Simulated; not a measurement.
# BaHfO3: response to strain

Start from BaHfO3 in the cubic perovskite structure (space group Pm-3m, No. 221).

```xyz
5
Lattice="4.1575 0.0000 0.0000 0.0000 4.1575 0.0000 0.0000 0.0000 4.1575" Properties=species:S:1:pos:R:3 pbc="T T T"
Ba     0.0000     0.0000     0.0000
Hf     2.0788     2.0788     2.0788
O      2.0788     0.0000     2.0788
O      0.0000     2.0788     2.0788
O      2.0788     2.0788     0.0000
```

Cartesian axes are those of the cell as printed.

Strains are applied to the cell and any free atomic positions relax; under biaxial strain the out-of-plane vector relaxes too.

Computed with PBEsol, PAW, 420 eV (no spin-orbit coupling).

Notes on the quantities. in-plane stress: mean in-plane stress (compression positive).

```csv
case,electron mass,in-plane stress,ratio −ε⊥/ε∥,hole mass
"biaxial strain +0.50 %, plane normal [111], relaxed out of plane","0.51 mₑ out of plane, 0.44 mₑ in plane (at Γ)",-1.6 GPa,–,–
"biaxial strain +1.00 %, plane normal [111], relaxed out of plane","0.50 mₑ out of plane, 0.44 mₑ in plane (at Γ)",[?],0.72,"2.3 mₑ out of plane, 1.0 mₑ in plane (at R)"
"biaxial strain +1.50 %, plane normal [111], relaxed out of plane","0.50 mₑ out of plane, 0.44 mₑ in plane (at Γ)",-4.6 GPa,[?],"2.3 mₑ out of plane, 1.0 mₑ in plane (at R)"
"biaxial strain +2.00 %, plane normal [111], relaxed out of plane","0.49 mₑ out of plane, 0.44 mₑ in plane (at Γ)",[?],0.70,"2.3 mₑ out of plane, 1.0 mₑ in plane (at R)"
"biaxial strain +2.50 %, plane normal [111], relaxed out of plane","0.48 mₑ out of plane, 0.44 mₑ in plane (at Γ)",-7.5 GPa,0.69,"2.3 mₑ out of plane, 1.0 mₑ in plane (at R)"
```

**Question.** Fill in the withheld entries from the trend.

**Answer.** 
- biaxial strain +1.00 %, plane normal [111], relaxed out of plane, in-plane stress: -3.1 GPa
- biaxial strain +1.50 %, plane normal [111], relaxed out of plane, ratio −ε⊥/ε∥: 0.71
- biaxial strain +2.00 %, plane normal [111], relaxed out of plane, in-plane stress: -6.1 GPa

Spin-orbit coupling, missing from the scalar runs, can matter with Hf. The levels and masses belong to the bands next to the band gap. Effective masses come from finite differences of ±0.01 Å⁻¹. No phonon test of stability was made.
